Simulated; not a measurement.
# A computed series for TaC: response to strain

The reference is TaC in the rock salt structure (space group Fm-3m, No. 225; a = 4.4760 Å; relaxed with 0.1 eV smearing). Axes: x, y, z lie along the cube axes.

Strains are applied to the cell and any free atomic positions relax; under biaxial strain the out-of-plane vector relaxes too; under stress the whole cell relaxes.

Computed with an electronic-structure code, PBE, PAW, cutoff 420 eV, no spin-orbit coupling, earlier PAW set.

Notes on the quantities. energy relative to the base: free energy F; pressure: mean of the normal stresses, compression positive.

```json
[
 {"case": "base", "energy relative to the base": "0 meV/atom", "pressure": "0.0 GPa", "space group": "Fm-3m (No. 225)", "shortest interatomic distance": "2.238 Å"},
 {"case": "biaxial strain −3.51 %, plane normal [001], relaxed out of plane", "energy relative to the base": "+79 meV/atom", "pressure": "23.4 GPa", "space group": "I4/mmm (No. 139)", "shortest interatomic distance": "2.159 Å"},
 {"case": "biaxial strain −0.66 %, plane normal [001], relaxed out of plane", "energy relative to the base": "+2.5 meV/atom", "pressure": "3.7 GPa", "space group": "I4/mmm (No. 139)", "shortest interatomic distance": "2.223 Å"},
 {"case": "biaxial strain +1.73 %, plane normal [111], relaxed out of plane", "energy relative to the base": "+12 meV/atom", "pressure": "-6.7 GPa", "space group": "R-3m (No. 166)", "shortest interatomic distance": "2.255 Å"},
 {"case": "biaxial strain +4.61 %, plane normal [111], relaxed out of plane", "energy relative to the base": "[?]", "pressure": "-16.3 GPa", "space group": "R-3m (No. 166)", "shortest interatomic distance": "2.284 Å"},
 {"case": "isotropic strain +1.74 %", "energy relative to the base": "+29 meV/atom", "pressure": "-15.0 GPa", "space group": "Fm-3m (No. 225)", "shortest interatomic distance": "2.277 Å"},
 {"case": "isotropic strain +5.07 %", "energy relative to the base": "+0.224 eV/atom", "pressure": "-35.1 GPa", "space group": "Fm-3m (No. 225)", "shortest interatomic distance": "2.351 Å"},
 {"case": "uniaxial stress, 5 GPa tension along z", "energy relative to the base": "+1.3 meV/atom", "pressure": "–", "space group": "I4/mmm (No. 139)", "shortest interatomic distance": "2.236 Å"},
 {"case": "tensor shear ε_xy = −2.13 %", "energy relative to the base": "+11 meV/atom", "pressure": "0.2 GPa", "space group": "Immm (No. 71)", "shortest interatomic distance": "2.238 Å"},
 {"case": "uniaxial stress, 8 GPa compression along x", "energy relative to the base": "+3.0 meV/atom", "pressure": "–", "space group": "I4/mmm (No. 139)", "shortest interatomic distance": "2.213 Å"}
]
```

Question: One entry is withheld; estimate it.

Answer: 
- biaxial strain +4.61 %, plane normal [111], relaxed out of plane, energy relative to the base: +84 meV/atom

Beyond what the load breaks, stability against distortions was not tested. All final runs are without spin polarisation. An odd electron count without spin: TaC.
